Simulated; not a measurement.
**ZnSnP2, response to strain**

The reference is ZnSnP2 in the chalcopyrite structure (space group I-42d, No. 122; a = 5.702 Å, c = 11.436 Å). Axes: x, y, z lie along a, b, c of the conventional cell.

Strains are applied to the cell and any free atomic positions relax; under biaxial strain the out-of-plane vector relaxes too; under stress the whole cell relaxes.

Levels (PAW): PBE (420 eV, no spin-orbit coupling); PBEsol (420 eV, no spin-orbit coupling).

The base cell above is that of PBE; each level relaxes its own structures.

Notes on the quantities. energy relative to the base: free energy F.

```tsv
case	energy relative to the base, PBE	energy relative to the base, PBEsol
biaxial strain −3.11 %, plane normal [001], relaxed out of plane	+15 meV/atom	+16 meV/atom
biaxial strain +4.05 %, plane normal [001], relaxed out of plane	+22 meV/atom	+23 meV/atom
isotropic strain −5.88 %	+182 meV/atom	+196 meV/atom
isotropic strain −3.56 %	+61 meV/atom	+66 meV/atom
uniaxial strain ε_zz = −0.45 %	+0.1 meV/atom	+0.2 meV/atom
tensor shear ε_xz = +0.71 %	+0.7 meV/atom	+0.8 meV/atom
tensor shear ε_xy = +3.50 %	+18 meV/atom	+18 meV/atom
uniaxial stress, 0.5 GPa tension along z	+0.2 meV/atom	+0.2 meV/atom
```

The two levels differ by at most about 14 meV/atom. Near ties aside, they put the cases in the same order.

Beyond what the load breaks, stability against distortions was not tested.
